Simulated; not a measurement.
# Band offsets of ZnO against AlN

Offsets in eV, ZnO less AlN, by the potential line-up in superlattices of n layers of AlN and m of ZnO; lattices are PBE's; HSE06 edges stand on the PBE line-up; where a layer carries a field, the mean of both interfaces. Materials are held in the type named, stable or not.

Values marked by level come from PBE (plane waves to 420 eV, PAW); HSE06 (plane waves to 420 eV, PAW). Geometries and values that name no level are of the first. Spin–orbit coupling is left out; PBE gaps are too small against experiment. HSE06 ran on meshes of its own (6×4×4, 4×4×6, 4×4×7); its edges and gaps are taken over the mesh and over extra points off it, mostly where PBE has its edges.

| type and plane | in-plane lattice | n/m | interfaces | ΔEv PBE | ΔEc PBE | ΔEv HSE06 | ΔEc HSE06 |
|---|---|---|---|---|---|---|---|
| (1) wurtzite (10-10) | AlN +1 % | 4/4 | plain | -0.01 | ___ | -0.38 | ___ |
| (2) wurtzite (10-10) | AlN +2 % | 4/4 | plain | -0.02 | -3.10 | -0.37 | -3.09 |
| (3) wurtzite (10-10) | AlN +3 % | 4/4 | plain | -0.10 | -2.97 | -0.45 | -2.95 |
| (4) wurtzite (10-10) | AlN | 4/4 | plain | -0.04 | -3.35 | -0.41 | -3.36 |
| (5) wurtzite (10-10) | GaN | 3/3 | plain | -0.15 | -2.87 | -0.50 | -2.85 |
| (6) wurtzite (10-10) | GaN | 4/4 | plain | -0.14 | -2.86 | -0.49 | -2.84 |
| (7) wurtzite (10-10) | ZnO -1 % | 4/4 | plain | -0.17 | -2.81 | -0.52 | -2.78 |
| (8) wurtzite (10-10) | ZnO -2 % | 4/4 | plain | -0.10 | -2.96 | -0.45 | -2.94 |
| (9) wurtzite (10-10) | ZnO -3 % | 4/4 | plain | -0.01 | -3.10 | -0.36 | -3.09 |
| (10) wurtzite (10-10) | ZnO | 4/4 | plain | -0.28 | -2.70 | ___ | -2.66 |
| (11) wurtzite (10-10) | ZnO | 5/5 | plain | -0.30 | -2.72 | -0.65 | -2.69 |
| (12) wurtzite (11-20) | AlN | 7/7 | plain | -0.21 | -3.47 | -0.57 | -3.48 |
| (13) wurtzite (11-20) | GaN | 7/7 | plain | -0.24 | -2.94 | -0.59 | -2.91 |
| (14) wurtzite (11-20) | ZnO | 7/7 | plain | -0.35 | -2.72 | -0.70 | -2.68 |

Fill in the missing entries.


- (1) wurtzite (10-10), ΔEc PBE: -3.22
- (1) wurtzite (10-10), ΔEc HSE06: -3.22
- (10) wurtzite (10-10), ΔEv HSE06: -0.62
